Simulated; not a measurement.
One structure in several materials: (110) film, 6 layers, bare, biaxial strain -1.5 %. Model cells with vacuum, each cut from its own PBE crystal and relaxed in the symmetry of the start; in-plane lattice held, smallest surface cell. Spin was allowed only where a name says so.

Candidates: SrO (rock salt); PbSe (rock salt); CaO (rock salt); LiF (rock salt). No spin-orbit coupling.

### Question
Rank these by gap (lowest first), as PBE gives it.

### Answer
PbSe (rock salt) (0.97 eV), SrO (rock salt) (1.8 eV), CaO (rock salt) (2.2 eV), LiF (rock salt) (6.1 eV)
